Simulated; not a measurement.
The reference is KNbO3 in the cubic perovskite structure (space group Pm-3m, No. 221; a = 3.9962 Å).

Computed with plane-wave PAW DFT at the r2SCAN level (unnamed code 500 eV), no spin-orbit coupling.

One change was made to it. Results:

The shortest interatomic distance shrinks by 0.177 Å to 1.821 Å; the density rises by 1.51 g/cm³ to 6.19 g/cm³; the width of the top valence band increases by 0.30 eV to 1.40 eV; the band gap rises by 0.587 eV to 2.53 eV.

**Question.** Name the change that was made.
A. pressure 3 GPa
B. pressure 30 GPa
C. pressure 15 GPa
D. pressure 100 GPa

**Answer.** D, pressure 100 GPa. For comparison, the band gap in the other runs: pressure 15 GPa gives 2.10 eV; pressure 3 GPa gives 1.98 eV; pressure 30 GPa gives 2.22 eV.

Load acts through the strain it causes; cell and atoms are relaxed under it. Stability against distortions was not tested. No other phases were tried under pressure. Many cubic perovskites are stable only at high temperature; tilts and polar distortions were not tested. This is not the structure that KNbO3 has at room temperature and ambient pressure.
